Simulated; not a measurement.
Starting structure for Ru on the 1x1 (110) surface of zinc-blende GaAs (cut with top plane As + Ga), one in a 2x1 cell, started at the site 'hollow As-As-Ga-Ga'.

Host crystal: zinc-blende GaAs, with a band gap (PBE, scalar-relativistic without spin-orbit coupling).

```
CELL_PARAMETERS angstrom
      8.12558     0.00000     0.00000
      0.00000     5.74565     0.00000
      0.00000     0.00000    27.50000
ATOMIC_POSITIONS crystal
  As 0.00000 0.76212 0.34384
  As 0.50000 0.76212 0.34384
  Ga 0.25000 0.55290 0.36878
  Ga 0.75000 0.55290 0.36878
  As 0.25000 0.22684 0.42632
  As 0.75000 0.22684 0.42632
  Ga 0.00000 0.97491 0.42348
  Ga 0.50000 0.97491 0.42348
  As 0.00000 0.73504 0.50000
  As 0.50000 0.73504 0.50000
  Ga 0.25000 0.48141 0.50000
  Ga 0.75000 0.48141 0.50000
  As 0.25000 0.22684 0.57368
  As 0.75000 0.22684 0.57368
  Ga 0.00000 0.97492 0.57653
  Ga 0.50000 0.97492 0.57653
  As 0.00000 0.76211 0.65617
  As 0.50000 0.76211 0.65617
  Ga 0.25000 0.55290 0.63122
  Ga 0.75000 0.55290 0.63122
  Ru 0.00000 0.23654 0.68453
```

Method: PBE (plane waves to 420 eV, PAW).

Slab: 21 atoms, 8.6 Å thick at the start under the adsorbate (thin: gaps and levels are the slab's own); k 3x4x1, smearing 0.01 eV, dipole-corrected; 8 atoms held, the rest relaxed; symmetry of the start imposed; spin-polarised, no spin-orbit, no U, no dispersion correction. Held atoms (counted from 1): 1, 2, 3, 4, 5, 6, 7, 8.

Question: Which atoms move most when this structure relaxes, how far, and what energy is gained?

Answer: the energy falls by 2.07 eV; the adsorbate ended below the top plane of the host. The run ends with a moment of 0.0 μB a cell, a value that depends on the mesh. At the end it is bonded to 3 As + 3 Ga. In PBE it is, or lies within 0.03 eV of, the lowest of the starts that converged. Moves over a fifth of the largest (Å, atoms counted from 1):

```tsv
atom	Δx	Δy	Δz
Ru21	0.00	0.19	-1.52
As17	0.00	0.65	0.07
Ga19	-0.17	0.03	0.46
Ga20	0.17	0.03	0.46
Ga15	0.00	-0.05	-0.32
```

Path of the relaxation:

| step | E − E_final (eV) |
|---|---|
| 1 | 2.073 |
| 3 | 1.075 |
| 5 | 0.568 |
| 7 | 0.297 |
| 8 | 0.168 |
| 10 | 0.019 |
| 13 | 0.003 |
| 15 | 0.000 |
